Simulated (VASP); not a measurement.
**PbI2: energy against strain**

PbI2 (1T layered, P-3m1, 41.818 Å³/atom and stress up to 0.02 GPa in the relaxed cell, c along z) under a strain ε along c (axis z), the other axes held. PBEsol in VASP (plane waves, PAW), 480 eV, 8×8×6 Γ-centred mesh, Gaussian smearing 0.05 eV; ions are relaxed, or left where forces stay under 0.02 eV/Å, within the symmetry of each cell.

Here s stands for strain and y for E less E0.

```
strain (%)  E less E0 (meV/atom)
----------  --------------------
-3.00                          ?
-1.50                       0.65
0.00                        0.00
0.50                       -0.10
1.00                       -0.10
1.50                       -0.05
```

Task: Using a parabola, estimate the missing y at s = -3.00 from the other rows, showing the fit.

Result: Least squares gives y = -0.007 - 0.2336·s + 0.1366·s². Residuals (row less fit): -0.001, 0.007, -0.010, 0.004, 0.000; standard error 0.009 (degrees of freedom: 2). Twice the quadratic coefficient over the volume, 2 × 0.1366 meV × 10⁴ × 0.1602 / 41.818 Å³, is the elastic constant C33 = 10.5 ± 0.3 GPa (± standard error of the fit, which holds the terms cut off). At the withheld row, y = -0.007 - 0.2336 × (-3.0) + 0.1366 × (-3.0)² = 1.923 meV/atom. The calculation gives 2.22 meV/atom, 0.297 meV/atom above the prediction (12.8 % of the range of y in the table). The row lies outside the fitted rows, so this is an extrapolation. From the scatter of the fitted rows alone, a prediction at this place has a standard error of 0.037 meV/atom, so the miss is 8.0 times that.

A polynomial of degree 3 through the 10 other runs of the series gives 2.19 there, so most of the miss is curvature that the fit leaves out. Spin-orbit coupling is left out, which can shift these values for the heavy elements here. For PbI2: without a dispersion term in the relaxation, distances and binding between the weakly bound layers, chains or molecules are unreliable, and so is what depends on them. Rows are the converged runs of the series near zero and its far end, less any whose ions stayed unrelaxed beside relaxed ones; series whose fitted rows scatter by over a few per cent of the range, as at a crossing or softening among them, aren't shown in this form. Most that stay on the fit to the last digits aren't either.
